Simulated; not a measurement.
**Zincblende BN under load (space group R3m): band-edge transport data**

Here is the system:

```
CELL_PARAMETERS angstrom
      0.01143     1.79956     1.79956
      1.79956     0.01143     1.79956
      1.79956     1.79956     0.01143
ATOMIC_POSITIONS crystal
  B  0.00010 0.00010 0.00010
  N  0.24990 0.24990 0.24990
```

Computed with r2SCAN, rigid bands (plane waves, PAW, scalar-relativistic). Condition of this run: biaxial stress in (111) of 9 GPa (compression positive) (the target of the relaxation). How the cell was made: cell and atoms relaxed with PBEsol, then loaded as said.

| Item | Value |
|---|---|
| band gap | 5.00 eV |
| electron conductivity mass (300 K, dilute, along a cubic axis) | 0.38 mₑ |
| hole conductivity mass (300 K, dilute, along a cubic axis) | 0.67 mₑ |
| effective density of states N_c (300 K) | 2.1e19 cm⁻³ |
| effective density of states N_v (300 K) | 5.5e19 cm⁻³ |
| density-of-states mass, electrons | 0.89 mₑ |
| density-of-states mass, holes | 1.68 mₑ |
| Seebeck coefficient, n-type 1e19 cm⁻³, 300 K | -281 μV/K |
| best n-type power factor at 300 K for τ = 10 fs (along a cubic axis; densities from 1e16 to 1e21 cm⁻³ tried, whether or not they can be reached) | 9.0 μW/(cm·K²) at 1e20 cm⁻³ |
| Seebeck coefficient, p-type 1e19 cm⁻³, 300 K | 378 μV/K |
| best p-type power factor at 300 K for τ = 10 fs (along a cubic axis; densities from 1e16 to 1e21 cm⁻³ tried, whether or not they can be reached) | 18.9 μW/(cm·K²) at 3e20 cm⁻³ |

Rigid bands; masses and Seebeck coefficients take one relaxation time τ for all states and one kind of carrier; polarons and phonon drag are left out. Spin-orbit coupling is left out. Geometry: cell and atoms relaxed with PBEsol.
